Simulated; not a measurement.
# Cs2AgBiBr6: response to strain

Base system: Cs₂AgBiBr₆ (space group Fm-3m, No. 225; a = 11.1874 Å). Axes: x, y, z lie along the cube axes.

Strains are applied to the cell and any free atomic positions relax.

Calculations: PBEsol, no spin-orbit coupling.

Notes on the quantities. energy relative to the base: free energy F.

```csv
uniaxial strain ε_zz (%),energy relative to the base (meV/atom)
0,0.0
0.75,0.3
1.5,?
2.25,2.3
3,3.8
```

Fit ΔE = Aε² + Bε³ (ε in %) to the rows shown and predict the withheld row.

Least squares on the printed values gives A = 0.553 and B = -0.044 meV/atom (largest residual 0.0 meV/atom); this predicts 1.1 meV/atom, and the run gives 1.0 meV/atom, in agreement.

No phonon test of stability was made.
